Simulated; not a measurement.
Consider LiCl in the rock salt structure (space group Fm-3m, No. 225; a = 5.150 Å). Axes: x, y, z lie along the cube axes.

The values are results of PBE (plane waves to 420 eV, PAW, no spin-orbit coupling), not measurements.

Strains are applied to the cell and any free atomic positions relax.

One change was made to it. Results:

```json
[
 {"quantity": "band gap", "base": "6.26 eV", "after": "6.15 eV"},
 {"quantity": "energy relative to the base (free energy F)", "base": "0 meV/atom", "after": "+1.6 meV/atom"}
]
```

**Question.** What was done to the base?
A. tensor shear ε_xy = +0.29 %
B. tensor shear ε_xy = +0.57 %
C. tensor shear ε_xy = +1.71 %
D. tensor shear ε_xy = +0.86 %

**Answer.** C, tensor shear ε_xy = +1.71 %. For comparison, the band gap in the other runs: tensor shear ε_xy = +0.57 % gives 6.22 eV; tensor shear ε_xy = +0.29 % gives 6.24 eV; tensor shear ε_xy = +0.86 % gives 6.21 eV.

Stability against distortions was not tested.

The program is a first-principles code.
